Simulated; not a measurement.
Base system: PtS (space group P4_2/mmc, No. 131).

```xyz
4
Lattice="3.4750 0.0000 0.0000 0.0000 3.4750 0.0000 0.0000 0.0000 6.0674" Properties=species:S:1:pos:R:3 pbc="T T T"
Pt     1.7375     0.0000     3.0337
Pt     0.0000     1.7375     0.0000
S      0.0000     0.0000     4.5506
S      0.0000     0.0000     1.5169
```

Cartesian axes are those of the cell as printed.

Computed with PBEsol (PAW; 420 eV plane waves; no SOC).

Perturbation: an isotropic linear strain of +0.86 %, atoms relaxed at fixed cell.

**Question.** Predict the stress tensor and what it implies for the stiffness.

**Answer.** Stress of the strained cell less that of the base (GPa, compression positive):
```
  -3.34    0.00    0.00
   0.00   -3.34    0.00
   0.00    0.00   -4.85
```

Then B = −ΔP/(ΔV/V₀) with ΔV/V₀ = 0.0260 gives secant stiffness values (nonlinear terms included at this strain): B (at held cell shape, above the free-shape value) ≈ 148 GPa.

As a check, the harmonic strain energy −½ V₀ Δσ:ε is 5.7 meV/atom; the computed energy rise is 5.9 meV/atom.

No phonon test of stability was made.
